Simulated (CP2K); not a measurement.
A self-consistent single point of CaO (Fm-3m, 2 atoms in the cell) with CP2K.

Computed with PBEsol, GPW, DZVP-MOLOPT-SR-GTH basis, GTH-PBE potentials (GTH_POTENTIALS) (CP2K).

```
CELL_PARAMETERS angstrom
      3.32946     0.00000     0.00000
      1.66473     2.88340     0.00000
      1.66473     0.96113     2.71849
ATOMIC_POSITIONS crystal
  Ca 0.00000 0.00000 0.00000
  O  0.50000 0.50000 0.50000
```

Reference input (self-consistent single point, DFT PBE, GPW, DZVP-MOLOPT-SR-GTH basis, GTH-PBE potentials (GTH_POTENTIALS)): CUTOFF = 500 Ry; REL_CUTOFF = 40 Ry; SMEAR/METHOD = FERMI_DIRAC; ELECTRONIC_TEMPERATURE = 232.09 K; KPOINTS/SCHEME = MONKHORST-PACK 12 12 12; GAMMA_CENTERED = T; XC_FUNCTIONAL = PBE; Ca/BASIS_SET = DZVP-MOLOPT-SR-GTH-q10; Ca/POTENTIAL = GTH-PBE-q10; O/BASIS_SET = DZVP-MOLOPT-SR-GTH-q6; O/POTENTIAL = GTH-PBE-q6; METHOD = GPW. This run's input differs from it in these lines:

```diff
@@ -43,3 +43,6 @@
     &XC
-      &XC_FUNCTIONAL PBE
+      &XC_FUNCTIONAL
+        &PBE
+          PARAMETRIZATION PBESOL
+        &END PBE
       &END XC_FUNCTIONAL
```

Output (repeated stretches shortened):

```
 SCF WAVEFUNCTION OPTIMIZATION

  Step     Update method      Time    Convergence         Total energy    Change
     1 NoMix/Diag. 0.30E+00      -     1.80482570       -53.1365047577 -5.31E+01
     2 Broy./Diag. 0.30E+00      -     0.27208132       -51.4351764780  1.70E+00
     3 Broy./Diag. 0.30E+00      -     0.03234491       -52.7078049284 -1.27E+00
     4 Broy./Diag. 0.30E+00      -     0.01407342       -52.7608284246 -5.30E-02
     5 Broy./Diag. 0.30E+00      -     0.00788360       -52.7427906236  1.80E-02
     6 Broy./Diag. 0.30E+00      -     0.00141598       -52.7728574860 -3.01E-02
     7 Broy./Diag. 0.30E+00      -     0.00063541       -52.7706488518  2.21E-03
     8 Broy./Diag. 0.30E+00      -     0.00011104       -52.7698329516  8.16E-04
     9 Broy./Diag. 0.30E+00      -     0.00001932       -52.7697867338  4.62E-05
    10 Broy./Diag. 0.30E+00      -     0.00000081       -52.7697592584  2.75E-05
  *** SCF run converged in    10 steps ***

  Overlap energy of the core charge distribution:               0.00000000000000
  Self energy of the core charge distribution:               -113.85820496973687
  Core Hamiltonian energy:                                     28.92032336039944
  Hartree energy:                                              40.83035799319080
  Exchange-correlation energy:                                 -8.66223564226028
  Electronic entropic energy:                                  -0.00000000000000
  Fermi energy:                                                 0.33838440738932

  Total energy:                                               -52.76975925840691
  Total energy (extrapolated to T->0):                        -52.76975925840691

                     Mulliken Population Analysis

   [... lines left out ...]

 STRESS| Analytical stress tensor [bar]
 STRESS|                        x                   y                   z
 STRESS|      x        6.81847310975E+04   1.58178674446E+01   1.11849432103E+01
 STRESS|      y        1.58178674446E+01   6.81678282253E+04   7.24273143914E+00
 STRESS|      z        1.11849432103E+01   7.24273143914E+00   6.81627923442E+04
 STRESS| 1/3 Trace                                             6.81717838890E+04
```

The run converged in 10 iterations. Against the reference run the pressure goes from 11.23 to 6.82 GPa and the gap on the mesh goes from 3.519 to 3.440 eV.

The starting cell comes from a database of computed structures (which also holds hypothetical and non-ambient phases and stackings), without a prior relaxation at this level. Its lattice was rescaled by a random factor within 2.5 % of one. Values carry the incompleteness of an atom-centred basis. The potentials were made for another functional than the one used. With a pressure of about 7 GPa the cell is away from its equilibrium volume at this level.

Cost on one core of a shared machine: roughly 60 s.
